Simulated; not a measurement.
A periodic model of molten Mo₂₀Si₁₀N₂₀: The frame is taken from the liquid, at a set temperature of 3300 K (mean kinetic temperature of the stretch 3220 K), run with the CHGNet potential and a short-range wall. N atoms were pushed apart under 1.9 Å during the dynamics, to hinder bonds among them. The volume is set by the preparation, not predicted. It is a model cell: composition and starting density were chosen by hand, and all elements were melted together. Formal charges leave 100 electrons over. Levels lie close to the Fermi energy in this frame, and no moments were tried. The stretch lasted under a few ps.

```
CELL_PARAMETERS angstrom
      8.49547     0.00000     0.00000
      0.00000     8.49547     0.00000
      0.00000     0.00000     8.49547
ATOMIC_POSITIONS crystal
  Mo 0.44841 0.87433 0.58836
  Mo 0.67082 0.40357 0.27960
  Mo 0.27437 0.49689 0.04982
  Mo 0.37282 0.83206 0.06081
  Mo 0.48903 0.06729 0.11432
  Mo 0.09271 0.13613 0.10369
  Mo 0.53641 0.46302 0.56082
  Mo 0.38028 0.57908 0.76069
  Mo 0.91359 0.46196 0.03728
  Mo 0.34336 0.04309 0.36923
  Mo 0.25094 0.35460 0.58210
  Mo 0.52018 0.67078 0.29600
  Mo 0.78587 0.81306 0.25487
  Mo 0.22890 0.70161 0.49061
  Mo 0.54095 0.35004 0.91408
  Mo 0.71847 0.10724 0.31825
  Mo 0.84277 0.07749 0.68318
  Mo 0.77904 0.76067 0.95670
  Mo 0.07059 0.04931 0.46905
  Mo 0.57233 0.16365 0.65076
  Si 0.89990 0.29302 0.45869
  Si 0.73994 0.59753 0.68566
  Si 0.08624 0.79083 0.18048
  Si 0.39809 0.31126 0.32275
  Si 0.78663 0.10762 0.99964
  Si 0.94768 0.77299 0.47725
  Si 0.01846 0.55819 0.67841
  Si 0.09555 0.81620 0.83798
  Si 0.35918 0.07502 0.85226
  Si 0.04108 0.50806 0.26816
  N  0.60517 0.84173 0.43630
  N  0.99733 0.68254 0.97267
  N  0.29046 0.18766 0.07708
  N  0.46314 0.46243 0.17611
  N  0.70876 0.51756 0.86886
  N  0.35298 0.29532 0.76749
  N  0.95699 0.54347 0.46739
  N  0.72217 0.28371 0.08648
  N  0.24231 0.90916 0.48848
  N  0.83830 0.97675 0.46306
  N  0.89781 0.75349 0.70504
  N  0.99487 0.05307 0.90372
  N  0.95437 0.99079 0.22282
  N  0.59770 0.82272 0.08377
  N  0.99859 0.26485 0.63024
  N  0.54586 0.68505 0.64067
  N  0.59090 0.97103 0.79413
  N  0.09330 0.37893 0.94562
  N  0.31593 0.81634 0.80753
  N  0.25087 0.64826 0.25484
```

Method: PBE, scalar-relativistic without spin-orbit coupling (plane waves to 420 eV, PAW). Sampling: one k-point at (1/4, 1/4, 1/4); Fermi-Dirac width 0.1 eV; no spin polarisation. One k-point is coarse where levels lie close to the Fermi energy, as here: forces can move by some tenths of an eV/Å on a denser mesh.

What static pressure (without the ions' kinetic part) does the frame have on this sampling and cutoff?

13.03 GPa

Give the forces on the atoms.


| atom | Fx | Fy | Fz |
|---|---|---|---|
| Mo1 | 1.88 | 2.13 | 3.70 |
| Mo2 | 1.18 | 2.20 | 1.41 |
| Mo3 | -0.86 | -0.64 | 0.72 |
| Mo4 | -3.75 | -2.75 | -0.94 |
| Mo5 | 2.63 | 2.61 | -0.98 |
| Mo6 | -2.65 | 0.98 | -0.79 |
| Mo7 | 0.82 | -1.97 | -4.19 |
| Mo8 | -4.05 | 0.98 | 2.41 |
| Mo9 | -0.78 | -0.72 | -2.57 |
| Mo10 | 5.48 | 4.43 | -5.05 |
| Mo11 | -2.37 | -1.87 | -1.24 |
| Mo12 | -1.94 | 0.62 | 0.07 |
| Mo13 | -0.32 | -0.02 | 0.33 |
| Mo14 | -1.62 | -6.72 | -0.67 |
| Mo15 | -0.49 | 1.32 | -0.36 |
| Mo16 | -0.14 | 0.74 | 0.89 |
| Mo17 | 0.90 | -0.58 | 1.50 |
| Mo18 | -2.85 | 0.72 | -2.21 |
| Mo19 | -3.30 | 1.76 | -0.69 |
| Mo20 | -0.66 | 0.31 | -0.39 |
| Si21 | -1.03 | 2.12 | -0.90 |
| Si22 | 0.33 | 0.80 | 0.72 |
| Si23 | -0.35 | 0.39 | -0.95 |
| Si24 | 0.30 | 1.11 | 0.49 |
| Si25 | 0.72 | -0.95 | -1.32 |
| Si26 | -1.01 | -0.36 | 1.59 |
| Si27 | 1.51 | -1.40 | 0.04 |
| Si28 | 0.08 | 0.70 | -0.08 |
| Si29 | 0.28 | -0.20 | -0.69 |
| Si30 | 0.43 | -0.17 | 2.90 |
| N31 | 0.63 | 0.32 | -3.69 |
| N32 | 2.13 | 1.60 | 0.63 |
| N33 | 3.54 | 1.53 | 0.14 |
| N34 | 0.28 | -1.25 | -0.94 |
| N35 | 0.98 | 0.93 | 2.73 |
| N36 | 1.05 | -0.29 | 1.26 |
| N37 | 1.71 | 0.20 | -0.59 |
| N38 | 0.71 | -0.62 | -0.65 |
| N39 | -1.80 | -0.30 | 4.07 |
| N40 | 0.49 | -1.14 | 2.82 |
| N41 | -0.73 | 0.05 | -1.36 |
| N42 | -1.14 | -1.01 | -0.16 |
| N43 | 0.38 | 0.31 | -0.09 |
| N44 | 0.99 | -1.71 | 1.15 |
| N45 | 0.78 | -1.56 | -0.04 |
| N46 | 3.56 | -2.95 | 2.54 |
| N47 | 0.49 | 0.23 | -1.48 |
| N48 | 0.21 | -0.70 | 0.60 |
| N49 | -1.54 | 0.19 | 1.20 |
| N50 | -1.07 | 0.60 | -0.89 |
(forces in eV/Å)
